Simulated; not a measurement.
A self-consistent single point of Y2Al3Si2 (P1, 7 atoms in the cell) with the unnamed code.

Level of theory: PBEsol with spin-orbit coupling, PAW files made with PBE (plane waves; the unnamed code).

```
Y2Al3Si2
1.0
    5.07840    -2.02025     0.00000
    5.07840     2.02025     0.00000
   -1.27776     0.00000     6.48250
Y Al Si
2 3 2
Direct
  0.38261   0.37927   0.67464
  0.62367   0.61418   0.32609
  0.68443   0.70480   0.87152
  0.30488   0.30932   0.13353
  0.99768   0.00258   0.99447
  0.91442   0.90080   0.36022
  0.09230   0.08905   0.63954
```

Reference input (self-consistent single point, DFT, PBEsol, plane waves, PAW files made with PBE): basis.ecutwfc = 420 eV; kpoints.mp_grid.grid = 5 5 3; hamiltonian.xc = pbesol; hamiltonian.pseudopotentials = {kind: paw} (an earlier, softer set of the program's PAW files); scf.occupations.method = gaussian; scf.occupations.width = 0.1 eV. This run's input differs from it in these lines:

Unnamed-code input:
```diff
@@ -22,3 +22,6 @@
     paw: { folder: ./paw }
-    kind: paw
+    kind: paw_fr
+magnetization:
+  noncollinear: true
+  spin_orbit: true
 scf:
```

Log, with long lists cut:

```
SCF iter   1: F=—  HF=-10412.926438 eV  |F-HF|=—  |Δ(HF+E_count)|=         —  Δρ=2.33e-2  dr2=1.48e0  dr2_m=0.00e0 (ungated)  ethr=3.10e-3  |M|=0.00e0 ∫|m|=0.00e0 μB  |m|>n=0.0e0 m-floor=0.0e0 τ_xc=0.0e0  β_m=0.30  ⟨swp⟩=6.5  Hψ=11762  notcnv=0  defer=14
all-band conjugate gradients solve this SCF's bands
preconditioner: auto → Kerker (q_TF=auto, 2.224 Å⁻¹)
spin=Noncollinear: Kerker preconditioning applied to the charge; magnetization (m_x, m_y, m_z) channels mix plain (no charge-response kernel on spin).
   [... lines left out ...]
SCF iter   6: F=—  HF=-10412.480029 eV  |F-HF|=—  |Δ(HF+E_count)|=   5.71e-5  Δρ=1.12e-5  dr2=2.38e-7  dr2_m=0.00e0 (ungated)  ethr=2.20e-8  |M|=0.00e0 ∫|m|=0.00e0 μB  |m|>n=0.0e0 m-floor=0.0e0 τ_xc=0.0e0  β_m=0.98  ⟨swp⟩=2.4  Hψ=2635  notcnv=0  defer=318
SCF iter   7: F=-10412.480029 eV  HF=-10412.480029 eV  |F-HF|=2.11e-9  |Δ(HF+E_count)|=   6.33e-8  Δρ=1.88e-6  dr2=5.51e-9  dr2_m=0.00e0 (ungated)  ethr=2.56e-10  |M|=0.00e0 ∫|m|=0.00e0 μB  |m|>n=0.0e0 m-floor=0.0e0 τ_xc=0.0e0  ⟨swp⟩=12.8  Hψ=10104  notcnv=0
SCF 1 converged in 7 iterations: F = -10412.480029 eV  dr2 = 5.51e-9
Magnetization: |M| = 0.0000 μB,  M = (+0.0000, +0.0000, +0.0000) μB
Absolute magnetization: 0.0000 μB (∫|m|)
  site 0: m = (+0.0000, +0.0000, +0.0000) μB, |m| = 0.0000 μB  (R = 1.20 Å)
  site 1: m = (+0.0000, +0.0000, +0.0000) μB, |m| = 0.0000 μB  (R = 1.20 Å)
  site 2: m = (+0.0000, +0.0000, +0.0000) μB, |m| = 0.0000 μB  (R = 1.07 Å)
  site 3: m = (+0.0000, +0.0000, +0.0000) μB, |m| = 0.0000 μB  (R = 1.06 Å)
  site 4: m = (+0.0000, +0.0000, +0.0000) μB, |m| = 0.0000 μB  (R = 1.11 Å)
  site 5: m = (+0.0000, +0.0000, +0.0000) μB, |m| = 0.0000 μB  (R = 0.97 Å)
  site 6: m = (+0.0000, +0.0000, +0.0000) μB, |m| = 0.0000 μB  (R = 0.97 Å)
Free energy (F): -10412.480029 eV
Internal energy: -10412.470282 eV  (E = F + TS)
E sigma→0 (E₀):  -10412.475155 eV
   [... lines left out ...]
Fermi energy:    9.723737 eV
   [... lines left out ...]
  atom   7  Si     0.32848192     0.10632998     0.10210520
--- Stress (GPa, compression-positive) ---
       -1.909529       0.067770       0.209675
        0.067770      -1.226074       0.057327
        0.209675       0.057327      -1.072348
  P = ⅓ Tr σ = -1.4027 GPa (-14.027 kbar)
  The stress holds the Pulay correction. Without it, at fixed plane waves, as pw.x and ABINIT print it: P = -1.4168 GPa
```

The run converged in 7 iterations. Against the reference run the pressure stays at -1.40 GPa and the largest force stays at 0.360 eV/Å.

The starting cell comes from a database of computed structures (which also holds hypothetical and non-ambient phases and stackings), without a prior relaxation at this level. Its atoms were displaced at random from the sites of space group no. 12. The unnamed code's pressure includes its estimate of the finite-basis (Pulay) stress.

Cost on one core of a shared machine: roughly 50 s.
